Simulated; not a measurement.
**Fermi-surface data of FeCo (Pm-3m)**

Here is the system:

```xyz
2
Lattice="2.8454 0.0000 0.0000 0.0000 2.8454 0.0000 0.0000 0.0000 2.8454" Properties=species:S:1:pos:R:3 pbc="T T T"
Fe     0.0000     0.0000     0.0000
Co     1.4227     1.4227     1.4227
```
The run started spin-polarised and ended ferromagnetic.

Method: PBE, rigid bands (plane waves, PAW, scalar-relativistic). Condition of this run: functional PBE, cell relaxed with it. Cell: cell and atoms relaxed with PBE.

```yaml
density of states at the Fermi level: 1.45 states/(eV·cell), both spins
bare Sommerfeld coefficient: 1.71 mJ/(mol of atoms·K²)
drude_plasma_energy: 6.4 eV
root-mean-square Fermi velocity: 5.0e5 m/s
resistivity times τ: 11.9 ×10⁻²² Ω·m·s
spin_polarisation_of_the_density_of_states: -0.59
spin polarisation of the conductivity (equal τ): 0.63
```

A metal at this level (no band gap); rigid bands, thermally averaged at 300 K, both spins. The ferromagnetic order is imposed at its 0 K moment, whatever the Curie temperature. Spin-orbit coupling is left out. τ is one relaxation time for all states.
